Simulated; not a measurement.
## A computed series for Na2S: response to strain

The reference is Na2S in the anti-fluorite structure (space group Fm-3m, No. 225; a = 6.5679 Å). Axes: x, y, z lie along the cube axes.

Strains are applied to the cell and any free atomic positions relax.

Computed with plane-wave PAW DFT at the PBE level (unnamed code 420 eV), scalar-relativistic without spin-orbit coupling.

Notes on the quantities. energy relative to the base: free energy F.

| uniaxial strain ε_zz (%) | energy relative to the base (meV/atom) |
|---|---|
| 0 | 0.0 |
| 0.5 | 0.1 |
| 1 | ? |
| 1.5 | 0.9 |
| 2 | 1.5 |
| 2.5 | 2.4 |
| 3 | 3.5 |

Fit ΔE = Aε² + Bε³ (ε in %) to the rows shown and predict the withheld row.

Least squares on the printed values gives A = 0.373 and B = 0.0050 meV/atom (largest residual 0.0 meV/atom); this predicts 0.4 meV/atom, and the run gives 0.4 meV/atom, in agreement.

Whether these cells are dynamically stable was not tested.
